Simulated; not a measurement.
Starting structure for a constructed model of the (110) surface of bcc Mo, a cell of two sites (a+b, b-a) layer of C, one a cell, on the site that continues the host's stacking (bottom of the slab: a bare face, its two planes held).

```
CELL_PARAMETERS angstrom
      1.82490     2.58080     0.00000
     -3.64980     2.58080     0.00000
      0.00000     0.00000    29.50000
ATOMIC_POSITIONS crystal
  Mo 0.50000 0.00000 0.27953
  Mo 0.00000 0.50000 0.27953
  Mo 0.00000 0.00000 0.35529
  Mo 0.50000 0.50000 0.35529
  Mo 0.50000 0.00000 0.43106
  Mo 0.00000 0.50000 0.43106
  Mo 0.00000 0.00000 0.50682
  Mo 0.50000 0.50000 0.50682
  Mo 0.50000 0.00000 0.58258
  Mo 0.00000 0.50000 0.58258
  Mo 0.00000 0.00000 0.65835
  Mo 0.50000 0.50000 0.65835
  C  0.50000 0.00000 0.72047
```

Calculation: PBE (plane waves to 420 eV, PAW).

Slab: 13 atoms, 13.0 Å thick at the start with caps and adatoms (thin: gaps and levels are the slab's own); k 12x9x1, smearing 0.1 eV, dipole-corrected; 4 atoms held, the rest relaxed; held to the start's symmetry, so lower structures may exist; no spin, no spin-orbit, no U. Held atoms (counted from 1): 1, 2, 3, 4.

**Question.** Which atoms move most when this structure relaxes, how far, and what energy is gained?

**Answer.** the energy falls by 2.28 eV; the C atom sinks towards the top Mo layer. It is one candidate, not shown to be the stable structure of the face. Moves over a fifth of the largest (Å, atoms counted from 1):

```csv
atom,Δx,Δy,Δz
C13,0.00,0.00,-0.75
```

Path of the relaxation:

```json
[
 {"step": "1", "E − E_final (eV)": "2.284", "largest force component (eV/Å)": "4.451"},
 {"step": "2", "E − E_final (eV)": "1.089", "largest force component (eV/Å)": "4.024"},
 {"step": "3", "E − E_final (eV)": "0.311", "largest force component (eV/Å)": "1.712"},
 {"step": "4", "E − E_final (eV)": "0.050", "largest force component (eV/Å)": "0.437"},
 {"step": "6", "E − E_final (eV)": "0.001", "largest force component (eV/Å)": "0.113"},
 {"step": "7", "E − E_final (eV)": "0.000", "largest force component (eV/Å)": "0.060"},
 {"step": "8", "E − E_final (eV)": "0.000", "largest force component (eV/Å)": "0.005"},
 {"step": "9", "E − E_final (eV)": "0.000", "largest force component (eV/Å)": "0.005"}
]
```
